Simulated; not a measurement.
# Unnamed-code run on a (001) slab of ZrC (cut from a parent of space group no. 225; 8 atoms in the cell): self-consistent single point

Method: PBE (plane waves, PAW; the unnamed code).

The input file:

Unnamed-code input:
```yaml
crystal:
  lattice:
    - [3.398819, 0.000000, 0.000000]
    - [-3.398819, 3.398819, 0.000000]
    - [0.000000, 0.000000, 19.069300]
  atoms:
    - { symbol: C, position_ang: [-1.699410, 1.699410, 8.356396] }
    - { symbol: C, position_ang: [0.000000, 0.000000, 6.000003] }
    - { symbol: C, position_ang: [-1.699410, 1.699410, 13.069297] }
    - { symbol: C, position_ang: [0.000000, 0.000000, 10.712809] }
    - { symbol: Zr, position_ang: [0.000000, 0.000000, 8.356396] }
    - { symbol: Zr, position_ang: [-1.699410, 1.699410, 6.000003] }
    - { symbol: Zr, position_ang: [0.000000, 0.000000, 13.069297] }
    - { symbol: Zr, position_ang: [-1.699410, 1.699410, 10.712809] }
kpoints:
  mp_grid: { grid: [11, 11, 1] }
hamiltonian:
  xc: pbe
  pseudopotentials: { kind: paw }
scf:
  occupations: { method: fermi_dirac, width: 0.1 eV }
output:
  forces: true
  eigenvalues: true
  stress: true
```

Log, with long lists cut:

```
WARN the atoms were moved onto the symmetric positions of the space group found under crystal.symmetry.tolerance 1.0e-5 (fractional …
WARN basis.ecutwfc = 420 eV, the default
WARN dft: RAYON_NUM_THREADS=1 ignored (pool sized by the plan → 1); use --threads N
Pseudopotentials: kind: paw
Pseudopotential: C, paw, valence charge 4
Pseudopotential: Zr, paw, valence charge 12
Crystal: 8 atoms, lattice volume = 220.288 Å³
Basis set: ecut = 420 eV, 4323 PW (Γ), exchange–correlation on 48×72×256 points (8 copies of the dense FFT grid, shifted against one another)
Bands: 40, of which v1, the nominal top of the filled ones, is band 32 counted from 1 (31 counted from 0)
Symmetry: 16 space group operations
Space group: P4/nmm (ITA 129), of the structure as read, at distance tolerance 6.0e-5 Å
k-points: 21 of 121
Initial density: superposition of atomic densities (neutral atoms: chi_scale 0, normalization atom), corrected by the library's trained network
Initial wavefunctions: pseudopotential atomic-orbital guess
Eigensolver: davidson
Functional: x = pbe(κ = 0.804, μ = 0.2195149727645171), c = pbe(β = 0.06672455060314922)
SCF iter   1: F=—  HF=-17743.309429 eV  |F-HF|=—  |Δ(HF+E_count)|=         —  Δρ=2.75e-3  dr2=1.01e-1  ethr=1.77e-3  ⟨swp⟩=6.9  Hψ=3721  notcnv=0
all-band conjugate gradients solve this SCF's bands
preconditioner: auto → LDOS
SCF iter   2: F=—  HF=-17743.319416 eV  |F-HF|=—  |Δ(HF+E_count)|=   9.99e-3  Δρ=3.18e-3  dr2=1.70e-1  ethr=1.58e-4  ⟨swp⟩=2.2  Hψ=1542  notcnv=0  defer=8
SCF iter   3: F=—  HF=-17743.300985 eV  |F-HF|=—  |Δ(HF+E_count)|=   1.84e-2  Δρ=6.40e-4  dr2=2.92e-3  ethr=1.58e-4  ⟨swp⟩=2.1  Hψ=1242  notcnv=0  defer=8
SCF iter   4: F=—  HF=-17743.300635 eV  |F-HF|=—  |Δ(HF+E_count)|=   3.49e-4  Δρ=2.66e-4  dr2=2.69e-4  ethr=4.56e-6  ⟨swp⟩=2.0  Hψ=1186  notcnv=0  defer=8
SCF iter   5: F=—  HF=-17743.300583 eV  |F-HF|=—  |Δ(HF+E_count)|=   5.28e-5  Δρ=4.24e-5  dr2=4.88e-6  ethr=4.21e-7  ⟨swp⟩=2.1  Hψ=1191  notcnv=0  defer=8
SCF iter   6: F=—  HF=-17743.300812 eV  |F-HF|=—  |Δ(HF+E_count)|=   2.29e-4  Δρ=1.96e-5  dr2=1.41e-6  ethr=7.62e-9  ⟨swp⟩=3.1  Hψ=1708  notcnv=0  defer=5
SCF iter   7: F=-17743.300812 eV  HF=-17743.300812 eV  |F-HF|=1.09e-8  |Δ(HF+E_count)|=   1.49e-7  Δρ=5.67e-6  dr2=6.24e-8  ethr=1.56e-10  ⟨swp⟩=8.7  Hψ=4240  notcnv=0
SCF 1 converged in 7 iterations: F = -17743.300812 eV  dr2 = 6.24e-8
SCF converged after 7 iterations
Free energy (F): -17743.300812 eV
Harris-Foulkes:  -17743.300812 eV  (|F-HF|=1.09e-8)
Internal energy: -17743.256349 eV  (E = F + TS)
E sigma→0 (E₀):  -17743.278580 eV
Entropy (-TS):   -0.044463 eV (-5.558 meV/atom)
Fermi energy:    5.172798 eV
--- Per-component energies (eV) ---
  E_band       = -817.947780
  E_kinetic    = 1666.704713
  E_local      = -29576.787029  (includes V_loc(G=0)·N_el)
  E_nonlocal   = 417.627410
  E_hartree    = 14007.114562
  E_xc         = -836.927847
  E_vxc        = -999.194016  (∫ρ·V_xc dr)
  E_paw        = -12207.012540  (= ΣΔE_a)
  E_vpaw       = -340.509629  (= ΣTr[D̂ρ^β])
  E_aug_tail   = 0.000123  (compensation charges beyond the density's cutoff)
  E_ewald      = 8786.024258
  E_smearing   = -0.044463  (= −TS)
  E_closure    = -0.000000  (closes the sum)
  Σ components = -17743.300812   (vs F -17743.300812, Δ=0.00e0)
--- Forces (eV/Å), atoms counted from 1 ---
  atom   1  C      0.00000000    -0.00000000    -0.56605718
  atom   2  C      0.00000000     0.00000000    -0.29847754
  atom   3  C      0.00000000     0.00000000     0.29847754
  atom   4  C      0.00000000    -0.00000000     0.56605718
  atom   5  Zr     0.00000000     0.00000000     0.05481018
  atom   6  Zr     0.00000000     0.00000000     1.37088953
  atom   7  Zr     0.00000000     0.00000000    -1.37088953
  atom   8  Zr     0.00000000     0.00000000    -0.05481018
  max |Σ_I F_I| component: 9.71e-17 eV/Å
--- Stress (GPa, compression-positive) ---
       -8.779745       0.000000       0.000000
        0.000000      -8.779745       0.000000
        0.000000       0.000000      -4.636660
  P = ⅓ Tr σ = -7.3987 GPa (-73.987 kbar)
  The stress holds the Pulay correction. Without it, at fixed plane waves, as pw.x and ABINIT print it: P = -7.4954 GPa
--- Band table (eV; the first three rows and the last of 21) ---
  k-point 0: bands = ["-43.4387", "-43.4383", "-43.1501", "-43.0942", "-21.7173", "-21.6935", "-21.3242", "-21.2609", "-21.2609", "-21.2500", "-21.2500", "-21.0842", "-21.0842", "-21.0384", "-20.9683", "-20.9683", "-5.6321", "-4.8871", "-4.5595", [...]
  k-point 1: bands = ["-43.4366", "-43.4362", "-43.1472", "-43.0935", "-21.7109", "-21.6935", "-21.3597", "-21.2903", "-21.2553", "-21.2454", "-21.2449", "-21.1315", "-21.0800", "-21.0170", "-20.9930", "-20.9680", "-5.5229", "-4.7854", "-4.4716", [...]
  k-point 2: bands = ["-43.4309", "-43.4307", "-43.1391", "-43.0919", "-21.6951", "-21.6947", "-21.4398", "-21.3688", "-21.2537", "-21.2402", "-21.2332", "-21.2111", "-21.0681", "-21.0481", "-21.0050", "-20.9681", "-5.2131", "-4.4996", "-4.2253", [...]
  k-point 20: bands = ["-43.3895", "-43.3895", "-43.0764", "-43.0752", "-21.6041", "-21.5973", "-21.5711", "-21.5610", "-21.5397", "-21.5380", "-21.3720", "-21.3641", "-21.2117", "-21.2009", "-21.1619", "-21.1528", "-4.5048", "-4.4887", "-3.9200", [...]
```

The run converged in 7 iterations.

The starting cell comes from a database of computed structures (which also holds hypothetical and non-ambient phases and stackings), without a prior relaxation at this level. The slab is cut from that crystal, and its faces are unrelaxed. Its lattice was rescaled in the plane by a random factor within 2.5 % of one. Spin polarisation is off, though cut faces can carry moments; the slab shows no gap. Forces in this geometry exceed 1 eV/Å.
